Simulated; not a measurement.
## Cohesive energy of zinc-blende InN (metastable phase) at several levels of theory

No measured value is used here.

```tsv
level (code)	value (eV/atom)	cell (Å³/atom)
LDA	…	15.07
PBE	3.67	16.09
PBEsol	…	15.50
r²SCAN	3.68	15.62
B3LYP (VWN-RPA form)	3.26	16.01
r²SCANh	3.60	15.46
Hartree–Fock	1.61	15.53
```

Task: Some entries are withheld; supply them.

Result: 
- LDA, value (eV/atom): 4.60
- PBEsol, value (eV/atom): 4.07

Free atoms are spin-polarised, in the lowest state found; at levels without +SOC their spin–orbit coupling is left out.  Density-functional levels without +SOC have no spin–orbit coupling, which shifts binding energies of heavy elements. Each level is taken at its own relaxed cell. Cutoffs and k meshes differ between the levels. The program's density-functional and Hartree–Fock values are scalar-relativistic unless marked +SOC, with PAW data made under PBE.
